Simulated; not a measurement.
# Quick settings and what they miss: CuF2 (P1, 6 atoms in the cell)

Self-consistent single point.

```yaml
crystal:
  lattice:
    - [3.29142, 0.00000, 0.00000]
    - [0.00000, 4.52332, 0.00000]
    - [-2.69049, 0.00000, 4.57355]
  atoms:
    - { symbol: Cu, position: [0.49498, 0.48876, 0.51369], spin: 1.0 }
    - { symbol: Cu, position: [0.52263, 0.01566, 0.01575], spin: 1.0 }
    - { symbol: F, position: [0.75019, 0.19788, 0.78948] }
    - { symbol: F, position: [0.21721, 0.77322, 0.20189] }
    - { symbol: F, position: [0.22537, 0.70570, 0.69266] }
    - { symbol: F, position: [0.78963, 0.31878, 0.28653] }
```
(The spins are starting values, not results.)

Level of theory: PBEsol, PAW files made with PBE (plane waves).

Base settings: basis.ecutwfc = 420 eV; kpoints.mp_grid.grid = 8 5 5; hamiltonian.xc = pbesol; hamiltonian.pseudopotentials = {kind: paw} (the program's default PAW files); magnetization.spin_polarized = true; scf.occupations.method = methfessel_paxton; scf.occupations.width = 0.136 eV.

Tight run (finer mesh or higher cutoff; not a proven limit): basis.ecutwfc: 420 eV → 590 eV; kpoints.mp_grid.grid: 8 5 5 → 11 7 7; scf.convergence.dr2_threshold: default (1e-07 eV) → 1e-09 eV. It gave Fermi level (on the code's own zero) 6.15 eV; pressure 1.15 GPa; largest force (vector length) 1.684 eV/Å; size of the cell's spin moment 2.01 μB.

Quick runs, as changes from the base:
- A: the base itself
- B: basis.ecutwfc: 420 eV → 210 eV; kpoints.mp_grid.grid: 8 5 5 → 8 8 8
- C: kpoints.mp_grid.grid: 8 5 5 → 4 4 4; hamiltonian.xc: pbesol → lda; scf.convergence.dr2_threshold: default (1e-07 eV) → 0.0001 eV [LDA (PW92)]

Dashes: energy of C, another energy zero; time of C, under 30 s.

† marks runs with another functional, U, potentials or spin treatment: their distance from the tight run is not a convergence error alone.

The count of work is k-points × plane waves × bands × iterations; it is no time. Core times come from one kind of shared machine and are given to one figure; runs under 30 s give none.

Pressures in the table are the program's without its Pulay estimate, at a fixed set of plane waves; the tight run's value above holds the estimate.

The starting cell comes from a database of computed structures (which also holds hypothetical and non-ambient phases and stackings), without a prior relaxation at this level. Its atoms were displaced at random from the sites of space group no. 14. The magnetic order is the one reached from the typed start; others were not searched systematically. In the base run, forces exceed 1 eV/Å. The run gives no clean gap (levels at the Fermi energy touch, overlap or are partly filled at this smearing), which alone does not show that the compound is a metal.

| run | energy less tight (meV/atom) | pressure less tight (GPa) | largest miss in a force vector (eV/Å) | size of the net moment less tight (μB/atom) | count of work / tight | core time / tight (rough) |
|---|---|---|---|---|---|---|
| A | 3.8 | -0.45 | 0.003 | 0.00 | 0.20 | 0.2 |
| B | 6205.4 | -374.43 | 1.402 | -0.06 | 0.21 | 0.3 |
| C† | – | -6.99 | 0.167 | -0.01 | 0.064 | – |

Among the runs at the tight run's level, the energy misses run from 3.8 to 6205.4 meV/atom.

Left out of this page: 3 runs of the series outside the window shown, repeating another row's setting, or not comparable.

Keys are those of the program.
